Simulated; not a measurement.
wurtzite CdS, (11-20) cell, on its own PBE lattice.

```yaml
crystal:
  lattice:
    - [7.26807, 0.00000, 0.00000]
    - [0.00000, 6.82890, 0.00000]
    - [0.00000, 0.00000, 4.19648]
  atoms:
    - { symbol: Cd, position: [0.00000, 0.99977, 0.00000] }
    - { symbol: S, position: [0.00001, 0.37623, 0.00000] }
    - { symbol: Cd, position: [0.66667, 0.49977, 0.00000] }
    - { symbol: S, position: [0.66666, 0.87623, 0.00000] }
    - { symbol: Cd, position: [0.50000, 0.99977, 0.50000] }
    - { symbol: S, position: [0.50001, 0.37623, 0.50000] }
    - { symbol: Cd, position: [0.16667, 0.49977, 0.50000] }
    - { symbol: S, position: [0.16666, 0.87623, 0.50000] }
```

Values marked by level come from PBE (plane waves to 420 eV, PAW); r2SCAN (plane waves to 500 eV, PAW); HSE06 (plane waves to 420 eV, PAW). Geometries and values that name no level are of the first. Spin–orbit coupling is left out; PBE gaps are too small against experiment. Its k-point mesh 4×5×7, Fermi–Dirac width 0.01 eV. HSE06 ran on meshes of its own (3×3×5); its edges and gaps are taken over the mesh and over extra points off it, mostly where PBE has its edges.

All levels ran on one geometry.

| level | mesh | gap (eV) | valence edge over the mean potential (eV) | conduction edge (eV) |
|---|---|---|---|---|
| PBE | 4×5×7 | 1.11 | 0.90 | 2.01 |
| r2SCAN | 4×5×7 | 1.57 | 0.63 | 2.19 |
| HSE06 | 3×3×5 | ? | ? | ? |

Question: What belongs in the gaps?

Answer: 
- HSE06, gap (eV): 2.12
- HSE06, valence edge over the mean potential (eV): 0.25
- HSE06, conduction edge (eV): 2.37
